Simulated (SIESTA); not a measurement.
**A short convergence ladder for MgF2 (P4_2/mnm, 6 atoms in the cell)**

```yaml
crystal:
  lattice:
    - [4.59690, 0.00000, 0.00000]
    - [0.00000, 4.59690, 0.00000]
    - [0.00000, 0.00000, 3.03475]
  atoms:
    - { symbol: Mg, position: [0.00000, 0.00000, 0.00000] }
    - { symbol: Mg, position: [0.50000, 0.50000, 0.50000] }
    - { symbol: F, position: [0.30300, 0.30300, 0.00000] }
    - { symbol: F, position: [0.80300, 0.19700, 0.50000] }
    - { symbol: F, position: [0.19700, 0.80300, 0.50000] }
    - { symbol: F, position: [0.69700, 0.69700, 0.00000] }
```

Base method: SIESTA with GGA PBE, numerical atomic orbitals DZP, PseudoDojo PBE standard norm-conserving potentials (rewritten from UPF to PSML).

Base settings: XC.functional = GGA; XC.authors = PBE; potentials = PseudoDojo PBE standard; PAO.BasisSize = DZP; PAO.EnergyShift = 0.01 Ry; MeshCutoff = 350 Ry; kgrid.MonkhorstPack = 3 3 4; OccupationFunction = FD; ElectronicTemperature = 580.23 K; MaxSCFIterations = 150.

Core times come from one kind of shared machine, to one figure; runs under 30 s give none.

**The force threshold of a relaxation**

On MgF2 (Cmm2, 6 atoms in the cell): one atom moved by 0.15 angstrom.

In this ladder: MD.TypeOfRun = CG; MD.Steps = 40.

The mesh stays at the base's, so the ladder's end is converged at best in this setting alone.

Only quantities that move along the ladder and can be compared are tabulated; the gap is left out on so coarse a mesh.

| MD.MaxForceTol | free energy less the last step's (meV/atom) | largest force left (eV/Å) | relaxation steps | core time / last (rough) |
|---|---|---|---|---|
| 0.2 eV/Ang | 2.00 | 0.2844 | 4 | 0.3 |
| 0.1 eV/Ang | 0.96 | 0.0789 | 6 | 0.3 |
| 0.02 eV/Ang | 0.00 | 0.0131 | 19 | 1.0 |
| 0.01 eV/Ang | 0.00 | 0.0083 | 22 | 1 |
| 0.005 eV/Ang | 0.00 | 0.0036 | 24 | 1 |
| 0.002 eV/Ang | 0.00 | 0.0012 | 28 | 1 |
| 0.001 eV/Ang | 0.00 | 0.0012 | 28 | 1 |

Coarsest MD.MaxForceTol that holds the free energy within 0.1 meV/atom of the last step, with all finer ones: 0.02 eV/Ang; the step before is off by 0.96 meV/atom.

Coarsest MD.MaxForceTol that holds the largest force left within 0.01 eV/Å of the last step, with all finer ones: 0.01 eV/Ang; the step before is off by 0.012 eV/Å.

On the base run: the starting cell has typed, rounded lattice constants, without a prior relaxation at this level. Its lattice was rescaled by up to half a per cent. Values carry the incompleteness of an atom-centred basis. In the base run, with a pressure of about 3 GPa the cell is away from its equilibrium volume at this level.

Left out of this page: 2 runs of the series unsound by tests on forces, stress, charge or solver warnings.
